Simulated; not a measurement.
HF on the (101) surface of alpha cristobalite (a metastable polymorph) (every outer O closed by H; a constructed slab, bottom: O), one in a cell of 44 Å², energies for each. Energies are against HF(g), without zero-point or thermal terms; each row is named by its start (#2, #3: further inequivalent places of a kind).

Host crystal: alpha cristobalite, with a band gap (PBE, scalar-relativistic without spin-orbit coupling).

Calculation: PBE with D3(BJ) dispersion (plane waves to 420 eV, PAW).

Model: 32 atoms with the HF, slab 9.2 Å thick at the start with caps and adatoms under the adsorbate (thin: gaps and levels are the slab's own), 4x3x1 mesh, Fermi-Dirac 0.01 eV, dipole correction, 15 atoms held, the rest relaxed; each run with such symmetry as its start has; no spin, no spin-orbit, no U.

A negative adsorption energy means that the adsorbate is more stable on the surface than in its reference. Starts that drift may end in the same place. Height, nearest host atom, bonding and drift are those of the F atom; hydrogen bonds are not counted as bonds (the H of HF points at a surface O). Heights count from the host atoms within 0.3 Å of the top one.

```csv
starting site,E_ads (eV),height (Å),nearest host atom (Å),bonded to,change of the vacuum step (eV),lateral drift (Å)
top H,-0.71,0.91,H 1.66,none within bonding distance,0.96,1.7
top H #2,-0.62,0.15,H 1.77,none within bonding distance,0.29,1.9
top O,-0.71,0.90,H 1.66,none within bonding distance,0.95,2.1
```
